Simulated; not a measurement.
**CsPbBr3, pressure series**

Take CsPbBr3 in the cubic perovskite structure (space group Pm-3m, No. 221; a = 5.872 Å) as the base.

Cell and atoms are relaxed at each pressure.

Level of theory: PBEsol/PAW, spin-orbit coupling left out.

Notes on the quantities. enthalpy: H = E + PV relative to the base's energy.

```csv
variant,enthalpy,band gap,shortest interatomic distance
base,–,1.43 eV,2.936 Å
pressure −2 GPa,-0.53 eV/atom,1.86 eV,3.061 Å
pressure −1 GPa,-0.26 eV/atom,1.63 eV,2.988 Å
pressure 3 GPa,+0.72 eV/atom,0.91 eV,2.833 Å
pressure 7 GPa,+1.58 eV/atom,[?],2.745 Å
pressure 15 GPa,+3.13 eV/atom,zero,2.635 Å
pressure 30 GPa,+5.67 eV/atom,zero,2.512 Å
pressure 50 GPa,+8.63 eV/atom,zero,[?]
pressure 75 GPa,+11.94 eV/atom,zero,2.328 Å
```

Question: Fill in the withheld entries from the trend.

Answer: 
- pressure 7 GPa, band gap: 0.35 eV
- pressure 50 GPa, shortest interatomic distance: 2.411 Å

The mesh was chosen for an insulator and is coarse for the gapless case. With Pb present, leaving out spin-orbit coupling can change the band edges. Load acts through the strain it causes; cell and atoms are relaxed under it. Whether these cells are dynamically stable was not tested. Competing high-pressure phases were not computed. All final runs are without spin polarisation. Many cubic perovskites are stable only at high temperature; tilts and polar distortions were not tested. This is not the structure that CsPbBr3 has at room temperature and ambient pressure. A zero or small gap of CsPbBr3 under pressure 15 GPa, CsPbBr3 under pressure 30 GPa and CsPbBr3 under pressure 50 GPa can be the functional's error rather than a property of the material.
